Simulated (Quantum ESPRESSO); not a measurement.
**A self-consistent single point of MgF2 (P4_2/mnm, 6 atoms in the cell) with Quantum ESPRESSO**

Computed with PBE, SSSP 1.1.2 efficiency (PBE) pseudopotentials (plane waves; Quantum ESPRESSO).

This input was run:

```fortran
&control
 calculation = 'scf',
 prefix = 'MgF2',
 outdir = './out',
 pseudo_dir = './',
 tprnfor = .true.,
 tstress = .true.,
/
&system
 ibrav = 0,
 nat = 6,
 ntyp = 2,
 ecutwfc = 40,
 ecutrho = 320,
 occupations = 'smearing',
 smearing = 'gaussian',
 degauss = 0.0036749,
/
&electrons
 conv_thr = 1e-10,
/
ATOMIC_SPECIES
Mg    24.3050  Mg.pbe-n-kjpaw_psl.0.3.0.UPF
F     18.9984  f_pbe_v1.4.uspp.F.UPF
CELL_PARAMETERS angstrom
   4.712581000     0.000000000     0.000000000
   0.000000000     4.712581000     0.000000000
   0.000000000     0.000000000     3.112088000
ATOMIC_POSITIONS crystal
Mg    0.500000000    0.500000000    0.500000000
Mg    0.000000000    0.000000000    0.000000000
F     0.697080000    0.697080000    0.000000000
F     0.302920000    0.302920000    0.000000000
F     0.802920000    0.197080000    0.500000000
F     0.197080000    0.802920000    0.500000000
K_POINTS automatic
7 7 11  0 0 0
```

Output, abridged:

```
     file Mg.pbe-n-kjpaw_psl.0.3.0.UPF: wavefunction(s)  3S renormalized
     Message from routine setup:
     using ibrav=0 with symmetry is DISCOURAGED, use correct ibrav instead
     G-vector sticks info
     --------------------
     sticks:   dense  smooth     PW     G-vecs:    dense   smooth      PW
     Sum        2025    1005    301                45105    15907    2641

     bravais-lattice index     =            0
     lattice parameter (alat)  =       8.9055  a.u.
     unit-cell volume          =     466.4081 (a.u.)^3
     number of atoms/cell      =            6
     number of atomic types    =            2
     number of electrons       =        32.00
     number of Kohn-Sham states=           20
     kinetic-energy cutoff     =      40.0000  Ry
     charge density cutoff     =     320.0000  Ry
     scf convergence threshold =      1.0E-10
     mixing beta               =       0.7000
     number of iterations used =            8  plain     mixing
     Exchange-correlation=  SLA  PW   PBX  PBC
                           (   1   4   3   4   0   0   0)

     crystal axes: (cart. coord. in units of alat)
               a(1) = (   1.000000   0.000000   0.000000 )
               a(2) = (   0.000000   1.000000   0.000000 )
               a(3) = (   0.000000   0.000000   0.660379 )

     reciprocal axes: (cart. coord. in units 2 pi/alat)
               b(1) = (  1.000000  0.000000  0.000000 )
               b(2) = (  0.000000  1.000000  0.000000 )
               b(3) = (  0.000000  0.000000  1.514283 )

     ./Mg.pbe-n-kjpaw_psl.0.3.0.UPF
     Pseudo is Projector augmented-wave + core cor, Zval =  2.0
     Shape of augmentation charge: PSQ
     Using radial grid of 1129 points,  4 beta functions with:
     Q(r) pseudized with 0 coefficients

     ./f_pbe_v1.4.uspp.F.UPF
     Pseudo is Ultrasoft, Zval =  7.0
     Using radial grid of  799 points,  4 beta functions with:
     Q(r) pseudized with  8 coefficients,  rinner =    0.950   0.950   0.950

     atomic species   valence    mass     pseudopotential
     Mg                2.00    24.30500     Mg( 1.00)
     F                 7.00    18.99840     F ( 1.00)

     16 Sym. Ops., with inversion, found ( 8 have fractional translation)

   Cartesian axes

     site n.     atom                  positions (alat units)
         1        Mg     tau(   1) = (   0.5000000   0.5000000   0.3301893  )
         2        Mg     tau(   2) = (   0.0000000   0.0000000   0.0000000  )
         3        F      tau(   3) = (   0.6970800   0.6970800   0.0000000  )
         4        F      tau(   4) = (   0.3029200   0.3029200   0.0000000  )
         5        F      tau(   5) = (   0.8029200   0.1970800   0.3301893  )
         6        F      tau(   6) = (   0.1970800   0.8029200   0.3301893  )

     number of k points=    60  Gaussian smearing, width (Ry)=  0.0037
                       cart. coord. in units 2pi/alat
        k(    1) = (   0.0000000   0.0000000   0.0000000), wk =   0.0037106
        k(    2) = (   0.0000000   0.0000000   0.1376621), wk =   0.0074212
        k(    3) = (   0.0000000   0.0000000   0.2753241), wk =   0.0074212
   [... 57 lines left out ...]

     Dense  grid:    45105 G-vectors     FFT dimensions: (  54,  54,  36)

     Smooth grid:    15907 G-vectors     FFT dimensions: (  36,  36,  24)

     Initial potential from superposition of free atoms

     starting charge      31.9982, renormalised to      32.0000

     Self-consistent Calculation

     iteration #  1     ecut=    40.00 Ry     beta= 0.70
     Davidson diagonalization with overlap
     ethr =  1.00E-02,  avg # of iterations =  3.0

     total energy              =    -262.33924279 Ry
     estimated scf accuracy    <       0.67608047 Ry

     iteration #  2     ecut=    40.00 Ry     beta= 0.70
     Davidson diagonalization with overlap
     ethr =  2.11E-03,  avg # of iterations =  2.4

     total energy              =    -262.53167163 Ry
     estimated scf accuracy    <       0.50644066 Ry

     iteration #  3     ecut=    40.00 Ry     beta= 0.70
     Davidson diagonalization with overlap
     ethr =  1.58E-03,  avg # of iterations =  2.0

     total energy              =    -262.62842893 Ry
     estimated scf accuracy    <       0.00273869 Ry

   [... 4 blocks of this kind left out ...]

     iteration #  8     ecut=    40.00 Ry     beta= 0.70
     Davidson diagonalization with overlap
     ethr =  2.66E-10,  avg # of iterations =  3.2

     total energy              =    -262.63009217 Ry
     estimated scf accuracy    <          1.7E-09 Ry

     iteration #  9     ecut=    40.00 Ry     beta= 0.70
     Davidson diagonalization with overlap
     ethr =  5.47E-12,  avg # of iterations =  4.1

     End of self-consistent calculation

          k = 0.0000 0.0000 0.0000 (  1955 PWs)   bands (ev):

   -20.0279 -19.3168 -19.3168 -19.2322  -3.3433  -1.7520  -1.4453  -1.4453
    -1.2780  -1.2332  -0.6273  -0.6273  -0.1846   0.2134   0.2134   0.5242
     7.2368  12.3933  12.3933  13.8421

          k = 0.0000 0.0000 0.1377 (  1976 PWs)   bands (ev):

   -20.0021 -19.3111 -19.3111 -19.2369  -3.2941  -1.7005  -1.4193  -1.4193
    -1.3525  -1.2618  -0.6996  -0.6996  -0.3363   0.1886   0.1886   0.4880
     7.4816  12.5768  12.5768  13.9463

   [... 58 blocks of this kind left out ...]

     the Fermi energy is     6.5277 ev

!    total energy              =    -262.63009217 Ry
     estimated scf accuracy    <          4.2E-11 Ry
     smearing contrib. (-TS)   =      -0.00000000 Ry
     internal energy E=F+TS    =    -262.63009217 Ry

     The total energy is F=E-TS. E is the sum of the following terms:
     one-electron contribution =    -103.07459062 Ry
     hartree contribution      =      70.84524541 Ry
     xc contribution           =     -41.18887013 Ry
     ewald contribution        =    -126.67503835 Ry
     one-center paw contrib.   =     -62.53683848 Ry

     convergence has been achieved in   9 iterations

     Forces acting on atoms (cartesian axes, Ry/au):

     atom    1 type  1   force =     0.00000000    0.00000000    0.00000000
     atom    2 type  1   force =     0.00000000    0.00000000    0.00000000
     atom    3 type  2   force =    -0.00181924   -0.00181924    0.00000000
     atom    4 type  2   force =     0.00181924    0.00181924    0.00000000
     atom    5 type  2   force =     0.00181924   -0.00181924   -0.00000000
     atom    6 type  2   force =    -0.00181924    0.00181924   -0.00000000

     Total force =     0.005146     Total SCF correction =     0.000002

          total   stress  (Ry/bohr**3)                   (kbar)     P=      -20.68
  -0.00012637   0.00000000   0.00000000          -18.59        0.00        0.00
   0.00000000  -0.00012637   0.00000000            0.00      -18.59        0.00
   0.00000000   0.00000000  -0.00016905            0.00        0.00      -24.87

   JOB DONE.
```

The run converged in 9 iterations.

The starting cell comes from a database of computed structures (which also holds hypothetical and non-ambient phases and stackings), without a prior relaxation at this level. Its lattice was rescaled by a random factor within 2.5 % of one.
